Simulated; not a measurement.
Response to strain in VN

Consider VN in the rock salt structure (space group Fm-3m, No. 225; a = 4.118 Å; relaxed with 0.1 eV smearing). Axes: x, y, z lie along the cube axes.

Strains are applied to the cell and any free atomic positions relax; under biaxial strain the out-of-plane vector relaxes too.

All numbers come from Kohn–Sham DFT with the PBE functional, run with PAW and 420 eV plane waves, no spin-orbit coupling, earlier PAW set.

Notes on the quantities. pressure: mean of the normal stresses, compression positive; energy relative to the base: free energy F.

| case | shortest interatomic distance | pressure | space group | energy relative to the base |
|---|---|---|---|---|
| base | 2.059 Å | 0.0 GPa | Fm-3m (No. 225) | 0 meV/atom |
| biaxial strain +3.17 %, plane normal [111], relaxed out of plane | 2.084 Å | -9.8 GPa | R-3m (No. 166) | +26 meV/atom |
| isotropic strain −1.30 % | 2.032 Å | 13.4 GPa | Fm-3m (No. 225) | +14 meV/atom |
| isotropic strain −1.28 % | 2.033 Å | 13.1 GPa | Fm-3m (No. 225) | +13 meV/atom |
| uniaxial strain ε_xx = −3.69 % | 1.983 Å | 13.9 GPa | I4/mmm (No. 139) | +27 meV/atom |
| uniaxial strain ε_yy = +2.55 % | 2.059 Å | -7.0 GPa | I4/mmm (No. 139) | +9.7 meV/atom |
| uniaxial strain ε_zz = −0.15 % | 2.056 Å | 0.5 GPa | I4/mmm (No. 139) | 0.0 meV/atom |
| tensor shear ε_xy = −1.48 % | 2.059 Å | 0.1 GPa | Immm (No. 71) | +3.0 meV/atom |
| tensor shear ε_yz = +3.35 % | 2.059 Å | 0.3 GPa | Immm (No. 71) | +15 meV/atom |
| tensor shear ε_xz = −1.95 % | 2.059 Å | 0.1 GPa | Immm (No. 71) | +5.1 meV/atom |

Stability against distortions was not tested. Seeded moments were not kept for the base. All final runs are without spin polarisation.
